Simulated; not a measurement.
The reference is CsPbCl₃ in the cubic perovskite structure (space group Pm-3m, No. 221; a = 5.736 Å). Axes: x, y, z lie along the cube axes.

The values are results of PBE (plane waves to 420 eV, PAW, no spin-orbit coupling), earlier PAW set, not measurements.

Strains are applied to the cell and any free atomic positions relax; under biaxial strain the out-of-plane vector relaxes too; under stress the whole cell relaxes.

One change was made to it. Results:

```csv
quantity,base,after
shortest interatomic distance,5.419 bohr,5.389 bohr
band gap,2.22 eV,2.15 eV
electron mass,–,"0.12 mₑ out of plane, 0.91 mₑ in plane (at R)"
```

Problem. What was done to the base?
A) biaxial strain −0.56 %, plane normal [001], relaxed out of plane
B) uniaxial stress, 2 GPa tension along x
C) isotropic strain −1.20 %

Solution. A, biaxial strain −0.56 %, plane normal [001], relaxed out of plane. For comparison, the band gap in the other runs: uniaxial stress, 2 GPa tension along x gives 2.06 eV; isotropic strain −1.20 % gives 2.08 eV.

Spin-orbit coupling, missing from the scalar runs, can matter with Pb. Effective masses come from finite differences of ±0.01 Å⁻¹. Beyond what the load breaks, stability against distortions was not tested. Many cubic perovskites are stable only at high temperature; tilts and polar distortions were not tested. This is not the structure that CsPbCl3 has at room temperature and ambient pressure.

The program is a quantum-chemistry and plane-wave code.
